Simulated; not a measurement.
Defect: Zn vacancy in ZnF2 (P4_2/mnm), charge state -2. Method: PBE, PAW (plane waves to 420 eV).

72-site cell at the relaxed PBE lattice, the Γ point alone, smearing 0.01 eV, spin-restricted, no finite-size correction. Energies are static. The charge state is imposed; whether it is stable for some Fermi level was not computed. Forms of the defect that were not tried may lie lower.

Image 5 of the converged band (a nearby Zn atom hops onto the vacant site), 0.41 eV above the start, with the true forces in eV/Å:

```xyz
71
Lattice="9.599 0.000 0.000 0.000 9.599 0.000 0.000 0.000 9.527" Properties=species:S:1:pos:R:3:forces:R:3 pbc="T T T"
Zn     2.258     2.541     2.146    0.3249   -0.3266   -0.7952
Zn     2.404     2.390     7.975   -0.0082    0.0095   -0.0080
Zn     2.402     7.197     1.593    0.0024   -0.0108    0.0065
Zn     2.407     7.189     4.771    0.0002   -0.0155    0.0031
Zn     2.396     7.173     7.946   -0.0017    0.0130    0.0041
Zn     7.197     2.391     1.593    0.0118   -0.0015    0.0070
Zn     7.206     2.389     4.771    0.0147   -0.0017    0.0040
Zn     7.221     2.399     7.945   -0.0136    0.0011    0.0059
Zn     7.160     7.236     1.562    0.0055   -0.0063    0.0172
Zn     7.181     7.214     4.814    0.0033   -0.0027   -0.0115
Zn     7.197     7.197     7.944    0.0020   -0.0030    0.0001
Zn     0.050     0.041     0.006   -0.0083    0.0002    0.0074
Zn    -0.034    -0.074     3.193    0.0468    0.0305    0.0024
Zn     0.044     0.031     6.370   -0.0130   -0.0046   -0.0076
Zn    -0.015     4.810    -0.035    0.0029   -0.0013    0.0249
Zn    -0.098     4.892     3.188    0.0707   -0.0711    0.0334
Zn     0.120     4.676     6.268   -0.0225    0.0203    0.0254
Zn     4.757     0.038     0.051    0.0056   -0.0024    0.0037
Zn     4.717     0.077     3.224    0.0057   -0.0043    0.0135
Zn     4.772     0.024     6.361   -0.0037    0.0018    0.0106
Zn     4.754     4.746     0.005   -0.0032    0.0047    0.0113
Zn     4.870     4.829     3.191   -0.0332   -0.0434    0.0120
Zn     4.763     4.751     6.369    0.0053    0.0125   -0.0042
F      3.320     3.371     0.052   -0.0456   -0.0382    0.1229
F      3.609     3.363     3.189   -0.1205    0.0329   -0.0644
F      3.392     3.422     6.591    0.0189    0.0014    0.0507
F      3.314     8.146     0.020   -0.0011    0.0177    0.0057
F      3.330     8.116     3.182    0.0009    0.0181   -0.0042
F      3.314     8.118     6.375    0.0079    0.0077    0.0099
F      8.186     3.311     0.010   -0.0094   -0.0068    0.0001
F      8.100     3.358     3.163   -0.0151   -0.0178    0.0000
F      8.199     3.290     6.348   -0.0372   -0.0001    0.0326
F      8.118     8.154     0.003   -0.0069   -0.0067    0.0103
F      8.133     8.095     3.169    0.0025    0.0416   -0.0110
F      8.128     8.172     6.384   -0.0010    0.0003    0.0119
F      1.425     1.473     0.048    0.0386    0.0463    0.1249
F      1.435     1.183     3.180   -0.0322    0.1234   -0.0577
F      1.376     1.400     6.589   -0.0016   -0.0166    0.0520
F      1.486     6.207     0.010    0.0050    0.0084    0.0016
F      1.438     6.293     3.165    0.0180    0.0164   -0.0017
F      1.505     6.195     6.347    0.0031    0.0392    0.0336
F      6.250     1.480     0.019   -0.0193    0.0003    0.0068
F      6.280     1.464     3.183   -0.0190   -0.0005   -0.0053
F      6.277     1.480     6.374   -0.0058   -0.0059    0.0093
F      6.241     6.275     0.004    0.0080    0.0086    0.0085
F      6.301     6.260     3.168   -0.0430   -0.0025   -0.0114
F      6.224     6.266     6.384   -0.0010   -0.0008    0.0108
F      3.845     0.955     1.627   -0.0551    0.0523    0.0167
F      3.936     0.859     4.819    0.0062   -0.0058    0.0026
F      3.885     0.912     7.990   -0.0101    0.0096    0.0174
F      3.891     5.781     1.601    0.0013    0.0127   -0.0204
F      3.911     5.790     4.767   -0.0007    0.0122    0.0127
F      3.914     5.817     7.984   -0.0058   -0.0144    0.0275
F      8.614     0.904     1.601   -0.0140   -0.0003   -0.0190
F      8.607     0.886     4.767   -0.0134    0.0018    0.0146
F      8.579     0.881     7.984    0.0138    0.0066    0.0276
F      8.634     5.763     1.547    0.0209   -0.0216    0.0387
F      8.609     5.786     4.817   -0.0280    0.0269   -0.0229
F      8.658     5.737     7.904    0.0053   -0.0060    0.0056
F      0.892     3.902     1.640    0.0435   -0.0425   -0.0479
F      0.862     3.931     4.605   -0.0531    0.0523    0.1623
F      0.910     3.884     7.952    0.0072   -0.0073    0.0351
F      0.863     8.547     1.553    0.0122    0.0215   -0.0020
F      0.865     8.538     4.810    0.0116    0.0252   -0.0028
F      0.891     8.549     7.977    0.0055    0.0265    0.0277
F      5.845     3.929     1.553   -0.0213   -0.0110   -0.0031
F      5.857     3.930     4.810   -0.0258   -0.0110   -0.0032
F      5.844     3.903     7.976   -0.0271   -0.0042    0.0286
F      5.713     8.680     1.621   -0.0242    0.0246   -0.0005
F      5.769     8.625     4.766    0.0151   -0.0155    0.0056
F      5.723     8.670     7.957   -0.0027    0.0024   -0.0029
```
